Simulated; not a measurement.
Results of dielectric-dependent PBEsol hybrid (plane waves, PAW) for InGa₃N₄ (P3m1, No. 156, 8 atoms in the cell; start mp-1223879).

Numerical settings: plane-wave cutoff 460 eV, 9×9×2 k mesh (along the axes of the cell as run), Fermi–Dirac smearing 0.01 eV, exact-exchange fraction 0.145 as found, scalar-relativistic PAW data made under PBE.

Cell (relaxed with PBEsol):

Space group P3m1 (No. 156); a = b = 3.264 Å, c = 10.713 Å, α = β = 90.00°, γ = 120.00°

| atom | site | symmetry | x | y | z |
|---|---|---|---|---|---|
| In | 1a | 3m. | 0.0000 | 0.0000 | 0.9979 |
| Ga | 1c | 3m. | 0.6667 | 0.3333 | 0.2594 |
| Ga | 1c | 3m. | 0.6667 | 0.3333 | 0.7380 |
| Ga | 1a | 3m. | 0.0000 | 0.0000 | 0.4985 |
| N | 1c | 3m. | 0.6667 | 0.3333 | 0.0798 |
| N | 1c | 3m. | 0.6667 | 0.3333 | 0.5561 |
| N | 1a | 3m. | 0.0000 | 0.0000 | 0.3167 |
| N | 1a | 3m. | 0.0000 | 0.0000 | 0.7954 |

Problem. Give the computed band gap.

Solution. 
- band gap: 1.69 eV (on the SCF k mesh)

Note: cell and atoms aren't relaxed at this level (largest force component 0.14 eV/Å, pressure -2.6 GPa).

Spin–orbit coupling is not included.

The computed numbers hold no vibrational or temperature effects.

Cost on a shared machine: around 13 core-minutes (rough).

A start named mp-… is a Materials Project structure, which need not be a measured phase.
